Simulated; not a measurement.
Consider this model of molten indium oxide (In₃₀O₄₅). The frame is taken from the liquid, at a set temperature of 2400 K (mean kinetic temperature of the stretch 2371 K), run with the CHGNet potential and a short-range wall. O atoms were pushed apart under 1.9 Å during the dynamics, to hinder bonds among them. The volume is set by the preparation, not predicted. It is a model cell: composition and starting density were chosen by hand, and all elements were melted together. Levels lie close to the Fermi energy in this frame, and no moments were tried. The stretch lasted under a few ps.

```xyz
75
Lattice="10.1040 0.0000 0.0000 0.0000 10.1040 0.0000 0.0000 0.0000 10.1040" Properties=species:S:1:pos:R:3 pbc="T T T"
In     0.7261     1.2963     6.1992
In     7.7760     7.3351     2.5492
In     0.4465     8.7503     4.5344
In     7.1484     4.4547     1.2773
In     2.9354     1.9501     4.6200
In     0.5332     1.9193     1.3901
In     5.9956     2.6840     5.8722
In     0.1343     8.3663     0.8295
In     7.3594     7.1815     9.6426
In     5.1147     5.8591     3.1936
In     8.3885     9.1862     7.0099
In     5.9194     9.0066     0.9194
In     5.9758     2.7028     9.3507
In     6.1648     9.1670     4.9366
In     8.6808     0.7645     2.9845
In     5.2921     6.2719     7.3086
In     3.5329     7.1496     9.9483
In     2.4207     0.8313     9.7312
In     0.3612     5.0346     0.3476
In     1.2162     5.2881     6.4156
In     4.5289    10.0654     7.6946
In     7.9719     5.5017     5.8137
In     2.7675     8.0058     6.7731
In     8.9075     3.1500     8.3742
In     3.4739     8.8254     2.7400
In     8.7895     3.7399     3.9648
In     2.9834     3.9502     8.7227
In     3.3106     4.1625     1.7593
In     5.1544     1.5469     2.7691
In     1.2928     5.9549     3.3678
O      4.8946     8.4057     6.4253
O      9.0950     9.9972     5.1523
O      1.9671     0.5933     2.2191
O      6.0753     6.8994     1.4090
O      7.8711     3.5297     6.2515
O      7.3248     5.1304     3.1017
O      0.0776     2.0654     3.8807
O      2.4573     9.7531     7.7673
O      6.7659     0.4971     6.7628
O      8.3030     8.6515     0.3002
O      2.5687     5.8686     5.2660
O      3.8959     2.0073     8.3740
O      3.3950     1.9347     0.9637
O      5.8466     5.4184     5.5731
O      0.0571     5.5234     4.9239
O      9.1329     4.0459     1.9578
O      3.4905     6.4505     2.1496
O      4.9828     8.1505     3.5971
O      5.3895     3.7251     7.6902
O      3.1753     5.7808     7.8194
O      7.3680     7.3762     4.7099
O      0.8035     2.9566     9.5758
O      2.1056    10.0050     5.2083
O      9.5100     1.3202     7.9154
O      5.6529     0.5018     9.2157
O      8.2235     6.9242     7.4174
O      9.9580     4.7690     8.1753
O      2.6231     5.1712    10.0718
O      4.5715     0.5961     4.4126
O      1.4835     3.9544     2.5769
O      9.7867     6.3130     2.0613
O      3.8158     8.9950     0.7917
O      1.8283     3.0965     6.2112
O      6.3681    10.0771     2.5601
O      1.1418     7.2450     9.5067
O      1.4596     8.3485     2.8995
O      7.2433     1.9366     3.7973
O      0.6160     7.7364     6.4293
O      4.6246     3.5294     3.7902
O      9.2312     8.9913     2.5465
O      0.3002     0.4032     9.9462
O      8.2973     5.3677     9.6954
O      5.4411     4.2512     0.5290
O      8.0590     2.6366     9.9932
O      5.3965     7.0798     9.0803
```

The numbers are results of PBE, scalar-relativistic without spin-orbit coupling (plane waves to 420 eV, PAW), not measurements. Sampling: the zone centre alone; Fermi-Dirac width 0.1 eV; no spin polarisation. One k-point is coarse where levels lie close to the Fermi energy, as here: forces can move by some tenths of an eV/Å on a denser mesh.

Task: What static pressure (without the ions' kinetic part) does the frame have on this sampling and cutoff?

Result: 7.74 GPa

Task: Which atoms bear the largest forces, and how large is the r.m.s. force component?

Result: In27 (6.76 eV/Å along [0.13, -0.76, -0.64]), In20 (6.67 eV/Å along [-0.19, -0.24, 0.95]), O45 (6.33 eV/Å along [-0.91, -0.20, -0.36]), In9 (5.85 eV/Å along [0.23, -0.69, -0.69]), O41 (5.75 eV/Å along [0.59, 0.44, -0.68]), In4 (5.64 eV/Å along [0.94, -0.15, -0.31]), In25 (5.24 eV/Å along [-0.94, 0.25, 0.22]), O58 (5.04 eV/Å along [-0.17, 0.28, 0.94]). The r.m.s. component is 1.78 eV/Å.
